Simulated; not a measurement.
Start of a relaxation of (GaP)13/(InP)3 zinc blende (001) superlattice on GaP:

```
CELL_PARAMETERS angstrom
      3.89389     0.00000     0.00000
      0.00000     3.89389     0.00000
      0.00000     0.00000    45.18574
ATOMIC_POSITIONS crystal
  Ga 0.00000 0.00000 0.00000
  P  0.50000 0.00000 0.03046
  Ga 0.50000 0.50000 0.06091
  P  0.00000 0.50000 0.09137
  Ga 0.00000 0.00000 0.12183
  P  0.50000 0.00000 0.15229
  Ga 0.50000 0.50000 0.18274
  P  0.00000 0.50000 0.21320
  Ga 0.00000 0.00000 0.24366
  P  0.50000 0.00000 0.27411
  Ga 0.50000 0.50000 0.30457
  P  0.00000 0.50000 0.33503
  Ga 0.00000 0.00000 0.36549
  P  0.50000 0.00000 0.39594
  Ga 0.50000 0.50000 0.42640
  P  0.00000 0.50000 0.45686
  Ga 0.00000 0.00000 0.48731
  P  0.50000 0.00000 0.51777
  Ga 0.50000 0.50000 0.54823
  P  0.00000 0.50000 0.57869
  Ga 0.00000 0.00000 0.60914
  P  0.50000 0.00000 0.63960
  Ga 0.50000 0.50000 0.67006
  P  0.00000 0.50000 0.70051
  Ga 0.00000 0.00000 0.73097
  P  0.50000 0.00000 0.76143
  In 0.50000 0.50000 0.79611
  P  0.00000 0.50000 0.83080
  In 0.00000 0.00000 0.86549
  P  0.50000 0.00000 0.90017
  In 0.50000 0.50000 0.93486
  P  0.00000 0.50000 0.96954
```

Computed with PBE (plane waves to 420 eV, PAW). Spin–orbit coupling is left out. Its k-point mesh 6×6×1, Fermi–Dirac width 0.01 eV.

Held fixed: cell quantities a, b, angles; free forces relaxed under 0.02 eV/Å.

Q: What does it relax into, and how much energy is released?

A: The energy falls by 0.040 eV, and the end has space group P-4m2, which the start had and the run cannot lower.

```
CELL_PARAMETERS angstrom
      3.89389     0.00000     0.00000
      0.00000     3.89389     0.00000
      0.00000     0.00000    45.38525
ATOMIC_POSITIONS crystal
  Ga 0.00000 0.00000 0.00177
  P  0.50000 0.00000 0.03211
  Ga 0.50000 0.50000 0.06241
  P  0.00000 0.50000 0.09272
  Ga 0.00000 0.00000 0.12302
  P  0.50000 0.00000 0.15332
  Ga 0.50000 0.50000 0.18363
  P  0.00000 0.50000 0.21393
  Ga 0.00000 0.00000 0.24424
  P  0.50000 0.00000 0.27455
  Ga 0.50000 0.50000 0.30486
  P  0.00000 0.50000 0.33517
  Ga 0.00000 0.00000 0.36549
  P  0.50000 0.00000 0.39580
  Ga 0.50000 0.50000 0.42611
  P  0.00000 0.50000 0.45642
  Ga 0.00000 0.00000 0.48673
  P  0.50000 0.00000 0.51704
  Ga 0.50000 0.50000 0.54735
  P  0.00000 0.50000 0.57765
  Ga 0.00000 0.00000 0.60795
  P  0.50000 0.00000 0.63825
  Ga 0.50000 0.50000 0.66856
  P  0.00000 0.50000 0.69886
  Ga 0.00000 0.00000 0.72920
  P  0.50000 0.00000 0.75922
  In 0.50000 0.50000 0.79485
  P  0.00000 0.50000 0.83015
  In 0.00000 0.00000 0.86549
  P  0.50000 0.00000 0.90082
  In 0.50000 0.50000 0.93612
  P  0.00000 0.50000 0.97175
```
